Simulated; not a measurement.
**PBE against PBEsol: BN, N → O**

Start from BN in the zinc blende structure (space group F-43m, No. 216; a = 3.624 Å).

(Cell as relaxed with PBE.)

Levels (PAW, earlier PAW set): PBE (420 eV, no spin-orbit coupling); PBEsol (420 eV, no SOC).

Each level relaxes its own structure.

```tsv
base	PBE	PBEsol
volume per atom	5.95 Å³	5.86 Å³
lattice parameter a	3.624 Å	3.605 Å
band gap	4.46 eV	4.29 eV
```

Modification: full substitution N → O; the structure is relaxed again.

| quantity | PBE | PBEsol |
|---|---|---|
| lattice parameter a | 3.943 Å | [?] |
| band gap | zero | [?] |

Question: What does PBEsol give?

Answer: 
- lattice parameter a, PBEsol: 3.891 Å
- band gap, PBEsol: zero

PBE's lattice parameter a lies 0.052 Å above PBEsol's (1.3 %); the two agree on the band gap. Neither level is exact; PBEsol is the comparison here, not a measurement.

No phonon test of stability was made. As relaxed here, BO is a hypothetical phase, not in the database extracts checked. The final runs are not spin-polarised. An odd electron count without spin: BO.
